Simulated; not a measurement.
# How far PBE and r2SCAN part for GaP, strain tensor (xx, yy, zz, yz, xz, xy) = (−1.79, −1.00, +1.33, +1.34, +0.10, +0.93) %

The parent structure is GaP in the zinc blende structure (space group F-43m, No. 216; a = 5.506 Å). Axes: x, y, z lie along the cube axes.

(Cell as relaxed with PBE.)

Levels (PAW, earlier PAW set): PBE (420 eV, no spin-orbit coupling); r2SCAN (500 eV, without spin-orbit coupling).

Each level relaxes its own structure.

```tsv
base	PBE	r2SCAN
volume per atom	20.87 Å³	20.25 Å³
lattice parameter a	5.506 Å	5.452 Å
band gap	1.58 eV	1.85 eV
```

Perturbation: the symmetric strain tensor [-0.0179 0.0093 0.0010; 0.0093 -0.0100 0.0134; 0.0010 0.0134 0.0133]; the atoms relax in the strained cell.

| quantity | PBE | r2SCAN |
|---|---|---|
| shortest interatomic distance | 2.358 Å | ? |
| valence-band top at Γ (three highest levels, from the VBM) | 0.00, -0.12, -0.30 eV | ? |
| valley order (the lowest conduction-band minima on the path, energy above the VBM, named in the base's zone) | L along [1-11] 1.25 eV; a point along [100], about 1.1 Å⁻¹ from Γ 1.30 eV; L along [11-1] 1.40 eV; a point along [010], about 1.0 Å⁻¹ from Γ 1.44 eV; Γ 1.51 eV | ? |
| pressure (mean of the normal stresses, compression positive) | 1.21 GPa | ? |

**Question.** Predict the r2SCAN column.

**Answer.** 
- shortest interatomic distance, r2SCAN: 2.335 Å
- valence-band top at Γ (three highest levels, from the VBM), r2SCAN: 0.00, -0.14, -0.33 eV
- valley order (the lowest conduction-band minima on the path, energy above the VBM, named in the base's zone), r2SCAN: a point along [100], about 1.1 Å⁻¹ from Γ 1.47 eV; a point along [010], about 1.0 Å⁻¹ from Γ 1.62 eV; L along [1-11] 1.68 eV; a point along [001], about 1.1 Å⁻¹ from Γ 1.78 eV; Γ 2.27 eV
- pressure (mean of the normal stresses, compression positive), r2SCAN: 1.37 GPa

PBE's shortest interatomic distance lies 0.023 Å above r2SCAN's (1.0 %); they order the valleys differently; PBE's pressure lies 0.16 GPa below r2SCAN's. Neither level is exact; r2SCAN is the comparison here, not a measurement.

Whether these cells are dynamically stable was not tested.
